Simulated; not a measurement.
A run: Mg2Ge with a change (pressure 7.5 GPa); r2SCAN (PAW; 500 eV plane waves; no SOC).

Input:

Input:
```yaml
crystal:
  lattice:
    - [0, 3.1029854959, 3.1029854959]
    - [3.1029854959, 0, 3.1029854959]
    - [3.1029854959, 3.1029854959, 0]
  atoms:
    - { symbol: Ge, position: [0, 0, 0] }
    - { symbol: Mg, position: [0.25, 0.25, 0.25] }
    - { symbol: Mg, position: [0.75, 0.75, 0.75] }
basis: { ecutwfc: 500, ecutrho_ratio: 4, xc_grid: 4, fft_grid_basis: typed }
kpoints: { mp_grid: { grid: [9, 9, 9] } }
hamiltonian:
  xc: r2scan
  dispersion: none
  pseudopotentials: { kind: paw }
scf: { occupations: { method: fermi_dirac, width: 0.05 } }
relax: { f_tol: 0.01, max_steps: 60, cell: { stress_tol: 0.02, p_target: 7.5 } }
output: { forces: true, stress: true }
checkpoint: { write: state.ck, write_every: 1000 }
```

Output (explanatory and most iteration lines left out):

```
Relaxation: its limit of steps is 60 (relax.max_steps)
Pseudopotential: Ge, paw, valence charge 14
Pseudopotential: Mg, paw, valence charge 10
Crystal: 3 atoms, lattice volume = 59.754 Å³
Basis set: ecut = 500 eV, 1471 PW (Γ), exchange–correlation on 144×144×144 points (64 copies of the dense FFT grid, shifted against one another)
Bands: 21, of which v1, the nominal top of the filled ones, is band 17 counted from 1 (16 counted from 0)
Symmetry: 48 space group operations
Space group: Fm-3m (ITA 225), of the structure as read, at distance tolerance 3.9e-5 Å
k-points: 35 of 729
Functional: x = r2scan, c = r2scan; τ floored in thin density (d = 2e-4 eV/Å³)
SCF iter   1: F=—  HF=-8156.675335 eV  |F-HF|=—  |Δ(HF+E_count)|=         —  Δρ=6.70e-3  dr2=9.72e-3  dr2_τ=5.70e-3  ethr=1.77e-3  ⟨swp⟩=5.9  Hψ=3483  notcnv=0
SCF iter   2: F=—  HF=-8156.704042 eV  |F-HF|=—  |Δ(HF+E_count)|=   2.87e-2  Δρ=1.92e-3  dr2=9.62e-4  dr2_τ=5.98e-5  ethr=2.86e-5  ⟨swp⟩=2.0  Hψ=1751  notcnv=0
SCF 1 converged in 6 iterations: F = -8156.704307 eV  dr2 = 8.75e-9
relax step   1: F+E_penalty+E_count = -8156.70430724 eV  Δ(F+E_penalty+E_count) = +0.000e0 eV  max|allowed force component| = 5.243e-17 eV/Å  Δτ_max = 0.0000 Å  P = +4.998 GPa  Ω = 59.754 Å³  (6 SCF iters, dr2 threshold 1.00e-7 eV, accepted)
[... steps on the carried basis left out ...]
relax step   5: F+E_penalty+E_count = -8156.63264953 eV  Δ(F+E_penalty+E_count) = +4.296e-4 eV  max|allowed force component| = 3.701e-17 eV/Å  Δτ_max = 0.0000 Å  P = +7.498 GPa  Ω = 57.907 Å³  stress off target by 1.76e-3 GPa  SCF on the basis re-selected at this cell (its energy is not comparable with the rows above)  (5 SCF iters)
SCF converged after 5 iterations
Free energy (F): -8156.632650 eV
Internal energy: -8156.632521 eV  (E = F + TS)
E sigma→0 (E₀):  -8156.632585 eV
Entropy (-TS):   -0.000129 eV (-0.043 meV/atom)
Fermi energy:    8.130305 eV
--- Forces (eV/Å), atoms counted from 1 ---
  atom   1  Ge    -0.00000000     0.00000000    -0.00000000
  atom   2  Mg     0.00000000    -0.00000000     0.00000000
  atom   3  Mg    -0.00000000    -0.00000000    -0.00000000
--- Stress (GPa, compression-positive) ---
        7.498245      -0.000000      -0.000000
       -0.000000       7.498245       0.000000
        0.000000      -0.000000       7.498245
  P = ⅓ Tr σ = 7.4982 GPa (74.982 kbar)
--- Relaxed structure (4 steps of the walk, 4 accepted, 1 SCFs on fresh bases) ---
  cell:  # Å, volume = 57.9073 Å³
    - [-1.1862663302045072e-33, 3.0706787740083734, 3.0706787740083734]
    - [3.0706787740083734, -1.0803780725538903e-33, 3.0706787740083734]
    - [3.0706787740083734, 3.0706787740083734, 2.388455640419809e-36]
  atoms:
    - { symbol: Ge, position: [7.051500601375863e-34, -4.719677969747291e-34, -4.521408392935991e-34] }
    - { symbol: Mg, position: [0.25, 0.25, 0.25] }
    - { symbol: Mg, position: [0.75, 0.75, 0.75] }
```

Load acts through the strain it causes; cell and atoms are relaxed under it. No phonon test of stability was made. Competing high-pressure phases were not computed. The cell was made from Mg2Ge in the anti-fluorite structure (space group Fm-3m, No. 225) by this change: pressure 7.5 GPa.
